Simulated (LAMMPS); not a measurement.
Simulation of a melt of CdS (wurtzite), 1800 atoms, cooled from 2620 K to 300 K at 1e+14 K/s, at zero pressure.

Method: classical MD, pair style sw, file CdTeZnSeHgS0.sw, run in LAMMPS.

```yaml
state_found: glass
density: 4.16 g/cm³ (one sample)
volume_per_atom: 28.9 Å³ (one sample)
enthalpy_per_atom: -2.227 eV (one sample)
first peak of g(r), Cd-S: 2.56 Å, height 9.4
coordination number of Cd by S: 3.21 (counted to 3.18 Å)
coordination number of S by Cd: 3.21 (counted to 3.18 Å)
first peak of g(r), S-S: 2.94 Å, height 2.0
coordination number of S by S: 0.96 (counted to 3.42 Å)
most common S-Cd-S angle: in the 3° bin centred on 109.5° (mean of all 110°)
mean_frequency_of_the_velocity_spectrum: 6.2 THz
energy above the crystal at 0 K: 0.457 eV/atom
cost: very roughly 5 core-minutes
```

Potential: file CdTeZnSeHgS0.sw of the LAMMPS distribution; its header cites Zhou, Ward, Martin, van Swol, Cruz-Campa, and D. Zubia, Phys. Rev. B, 88, 085309 (2013).

Caution: at ambient pressure real CdS sublimes or decomposes before or as it melts, so this liquid is the model's.

| r (Å) | g(r), Cd-S | g(r), S-S |
|---|---|---|
| 2.220 | 0.000 | 0.000 |
| 2.260 | 0.003 | 0.000 |
| 2.300 | 0.016 | 0.000 |
| 2.340 | 0.132 | 0.000 |
| 2.380 | 0.605 | 0.000 |
| 2.420 | 2.03 | 0.000 |
| 2.460 | 4.43 | 0.000 |
| 2.500 | 7.40 | 0.000 |
| 2.540 | 9.42 | 0.000 |
| 2.580 | 9.15 | 0.000 |
| 2.620 | 7.64 | 0.000 |
| 2.660 | 5.56 | 0.000 |
| 2.700 | 3.38 | 0.000 |
| 2.740 | 2.02 | 0.018 |
| 2.780 | 1.11 | 0.171 |
| 2.820 | 0.746 | 0.500 |
| 2.860 | 0.417 | 1.13 |
| 2.900 | 0.266 | 1.81 |
| 2.940 | 0.169 | 1.97 |
| 2.980 | 0.121 | 1.64 |
| 3.020 | 0.091 | 1.29 |
| 3.060 | 0.081 | 0.979 |
| 3.100 | 0.051 | 0.710 |
| 3.140 | 0.051 | 0.501 |
| 3.180 | 0.048 | 0.371 |
| 3.220 | 0.051 | 0.269 |
| 3.260 | 0.059 | 0.253 |
| 3.300 | 0.071 | 0.182 |
| 3.340 | 0.086 | 0.133 |
| 3.380 | 0.116 | 0.134 |
| 3.420 | 0.125 | 0.148 |
| 3.460 | 0.150 | 0.122 |
| 3.500 | 0.169 | 0.175 |
| 3.540 | 0.198 | 0.214 |
| 3.580 | 0.205 | 0.384 |
| 3.620 | 0.211 | 0.568 |
| 3.660 | 0.256 | 0.753 |
| 3.700 | 0.282 | 0.894 |
| 3.740 | 0.358 | 1.09 |
| 3.780 | 0.403 | 1.26 |
| 3.820 | 0.452 | 1.29 |
| 3.860 | 0.529 | 1.47 |
| 3.900 | 0.609 | 1.59 |
| 3.940 | 0.693 | 1.83 |
| 3.980 | 0.719 | 2.19 |
| 4.020 | 0.826 | 2.45 |
| 4.060 | 0.876 | 2.59 |
| 4.100 | 0.949 | 2.77 |
| 4.140 | 1.04 | 2.81 |
| 4.180 | 1.15 | 2.84 |
| 4.220 | 1.18 | 2.75 |
| 4.260 | 1.21 | 2.63 |
| 4.300 | 1.25 | 2.58 |
| 4.340 | 1.28 | 2.32 |
| 4.380 | 1.25 | 2.16 |
| 4.420 | 1.25 | 1.94 |
| 4.460 | 1.31 | 1.74 |
| 4.500 | 1.29 | 1.55 |
| 4.540 | 1.27 | 1.37 |
| 4.580 | 1.27 | 1.23 |
| 4.620 | 1.27 | 1.11 |
| 4.660 | 1.26 | 1.03 |
| 4.700 | 1.28 | 0.904 |
| 4.740 | 1.29 | 0.828 |
| 4.780 | 1.25 | 0.736 |
| 4.820 | 1.22 | 0.745 |
| 4.860 | 1.16 | 0.667 |
| 4.900 | 1.21 | 0.662 |
| 4.940 | 1.13 | 0.663 |
| 4.980 | 1.14 | 0.618 |
| 5.020 | 1.08 | 0.617 |
| 5.060 | 1.05 | 0.592 |
| 5.100 | 0.997 | 0.579 |
| 5.140 | 0.996 | 0.600 |
| 5.180 | 0.958 | 0.648 |
| 5.220 | 0.919 | 0.640 |
| 5.260 | 0.901 | 0.616 |
| 5.300 | 0.910 | 0.580 |
| 5.340 | 0.881 | 0.625 |
| 5.380 | 0.880 | 0.638 |
| 5.420 | 0.837 | 0.633 |
| 5.460 | 0.877 | 0.638 |
| 5.500 | 0.840 | 0.622 |
| 5.540 | 0.824 | 0.663 |
| 5.580 | 0.865 | 0.655 |
| 5.620 | 0.862 | 0.668 |
| 5.660 | 0.858 | 0.640 |
| 5.700 | 0.899 | 0.692 |
| 5.740 | 0.910 | 0.702 |
| 5.780 | 0.939 | 0.692 |
| 5.820 | 0.983 | 0.710 |
| 5.860 | 1.00 | 0.730 |
| 5.900 | 1.09 | 0.778 |
| 5.940 | 1.10 | 0.818 |
| 5.980 | 1.14 | 0.798 |
| 6.020 | 1.21 | 0.911 |
| 6.060 | 1.23 | 0.910 |
| 6.100 | 1.27 | 0.928 |
| 6.140 | 1.31 | 0.962 |
| 6.180 | 1.31 | 0.933 |
| 6.220 | 1.32 | 0.959 |
| 6.260 | 1.32 | 0.934 |

| q (1/Å) | number structure factor |
|---|---|
| 0.6800 | 0.111 |
| 0.8800 | 0.125 |
| 1.080 | 0.162 |
| 1.280 | 0.304 |
| 1.480 | 0.598 |
| 1.680 | 0.914 |
| 1.880 | 1.04 |
| 2.080 | 0.933 |
| 2.280 | 0.765 |
| 2.480 | 0.714 |
| 2.680 | 0.869 |
| 2.880 | 1.20 |
| 3.080 | 1.51 |
| 3.280 | 1.56 |
| 3.480 | 1.30 |
| 3.680 | 0.921 |
| 3.880 | 0.675 |
| 4.080 | 0.625 |
| 4.280 | 0.703 |
| 4.480 | 0.839 |
| 4.680 | 0.991 |
| 4.880 | 1.12 |
| 5.080 | 1.18 |
| 5.280 | 1.17 |
| 5.480 | 1.11 |
| 5.680 | 1.04 |
| 5.880 | 1.01 |
| 6.080 | 0.994 |
| 6.280 | 0.974 |
| 6.480 | 0.936 |
| 6.680 | 0.901 |
| 6.880 | 0.895 |
| 7.080 | 0.926 |
| 7.280 | 0.978 |
| 7.480 | 1.04 |
| 7.680 | 1.08 |
| 7.880 | 1.10 |
| 8.080 | 1.09 |
| 8.280 | 1.05 |
| 8.480 | 1.01 |
| 8.680 | 0.964 |
| 8.880 | 0.939 |
| 9.080 | 0.933 |
| 9.280 | 0.941 |
| 9.480 | 0.959 |
| 9.680 | 0.984 |
| 9.880 | 1.01 |
| 10.08 | 1.03 |
| 10.28 | 1.05 |
| 10.48 | 1.06 |
| 10.68 | 1.05 |
| 10.88 | 1.03 |
| 11.08 | 0.996 |
| 11.28 | 0.970 |
| 11.48 | 0.952 |
| 11.68 | 0.948 |
| 11.88 | 0.958 |
